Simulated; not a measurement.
# A computed series for Cu: response to strain

The reference is Cu in the fcc (Cu type) structure (space group Fm-3m, No. 225; relaxed with 0.1 eV smearing).

```
CELL_PARAMETERS angstrom
      0.00000     1.81494     1.81494
      1.81494     0.00000     1.81494
      1.81494     1.81494     0.00000
ATOMIC_POSITIONS crystal
  Cu 0.00000 0.00000 0.00000
```

Cartesian axes are those of the cell as printed.

Strains are applied to the cell and any free atomic positions relax; under biaxial strain the out-of-plane vector relaxes too.

The values are results of an electronic-structure code, PBE, PAW, cutoff 420 eV, no spin-orbit coupling, not measurements.

Notes on the quantities. in-plane stress: mean in-plane stress (compression positive); energy relative to the base: free energy F.

```csv
variant,in-plane stress,volume per atom,energy relative to the base
base,–,11.96 Å³,0 meV/atom
"biaxial strain −2.50 %, plane normal [111], relaxed out of plane",+8.0 GPa,11.57 Å³,+14 meV/atom
"biaxial strain −2.08 %, plane normal [111], relaxed out of plane",+6.5 GPa,11.64 Å³,+9.6 meV/atom
"biaxial strain −1.67 %, plane normal [111], relaxed out of plane",+5.1 GPa,11.70 Å³,+6.0 meV/atom
"biaxial strain −0.83 %, plane normal [111], relaxed out of plane",+2.4 GPa,11.83 Å³,+1.4 meV/atom
"biaxial strain −0.42 %, plane normal [111], relaxed out of plane",+1.2 GPa,11.89 Å³,+0.4 meV/atom
"biaxial strain +0.42 %, plane normal [111], relaxed out of plane",-1.1 GPa,12.02 Å³,+0.3 meV/atom
"biaxial strain +0.83 %, plane normal [111], relaxed out of plane",-2.1 GPa,12.08 Å³,+1.3 meV/atom
"biaxial strain +1.25 %, plane normal [111], relaxed out of plane",-3.1 GPa,12.15 Å³,+3.0 meV/atom
"biaxial strain +2.08 %, plane normal [111], relaxed out of plane",-4.8 GPa,12.27 Å³,+7.9 meV/atom
```

No phonon test of stability was made. The final runs are not spin-polarised.
